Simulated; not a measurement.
Consider a (0001) superlattice of 6 layers of GaN and 2 of InN (both in the wurtzite type), in-plane lattice that of GaN; the cell holds Ga6N8In2.

Computed with PBE (plane waves to 420 eV, PAW). Scalar-relativistic, without spin–orbit coupling; PBE gaps are too small against experiment. Its k-point mesh 12×12×2, Fermi–Dirac width 0.01 eV.

**Question.** Predict its period and gap.

**Answer.** 
- period = 21.95 Å
- in-plane lattice vector = 3.218 Å
- strain of bulk InN held on this lattice, in plane and along the normal = -10.13 %, then +7.15 %
- PBE gap of the superlattice over the mesh and listed points off it = 0.12 eV
